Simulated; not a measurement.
A structure of GaS on GaS on GaS (facing S atop S, which symmetry holds and which is mostly a maximum against sliding) off equilibrium:

```xyz
12
Lattice="3.5913 0.0000 0.0000 -1.7957 3.1102 0.0000 0.0000 0.0000 38.1200" Properties=species:S:1:pos:R:3 pbc="T T T"
S      1.7957     1.0367     9.0000
Ga     0.0000     2.0735    10.0900
Ga     0.0000     2.0735    12.5500
S      1.7957     1.0367    13.6400
S      1.7957     1.0367    16.7400
Ga     0.0000     2.0735    17.8300
Ga     0.0000     2.0735    20.2900
S      1.7957     1.0367    21.3800
S      1.7957     1.0367    24.4800
Ga     0.0000     2.0735    25.5700
Ga     0.0000     2.0735    28.0300
S      1.7957     1.0367    29.1200
```

The numbers are results of PBE+D3(BJ) (plane waves to 420 eV, PAW), not measurements. Scalar-relativistic, without spin–orbit coupling. Its k-point mesh 9×9×1, Fermi–Dirac width 0.01 eV. A dipole correction is on.

Question: What forces act on the atoms (eV/Å, in the order given)?

Answer: 
```json
[
 {"atom": "S1", "Fx": "0.000", "Fy": "0.000", "Fz": "-0.017"},
 {"atom": "Ga2", "Fx": "0.000", "Fy": "0.000", "Fz": "0.081"},
 {"atom": "Ga3", "Fx": "0.000", "Fy": "0.000", "Fz": "-0.163"},
 {"atom": "S4", "Fx": "0.000", "Fy": "0.000", "Fz": "-0.400"},
 {"atom": "S5", "Fx": "0.000", "Fy": "0.000", "Fz": "0.405"},
 {"atom": "Ga6", "Fx": "0.000", "Fy": "0.000", "Fz": "0.160"},
 {"atom": "Ga7", "Fx": "0.000", "Fy": "0.000", "Fz": "-0.160"},
 {"atom": "S8", "Fx": "0.000", "Fy": "0.000", "Fz": "-0.405"},
 {"atom": "S9", "Fx": "0.000", "Fy": "0.000", "Fz": "0.400"},
 {"atom": "Ga10", "Fx": "0.000", "Fy": "0.000", "Fz": "0.163"},
 {"atom": "Ga11", "Fx": "0.000", "Fy": "0.000", "Fz": "-0.081"},
 {"atom": "S12", "Fx": "0.000", "Fy": "0.000", "Fz": "0.016"}
]
```
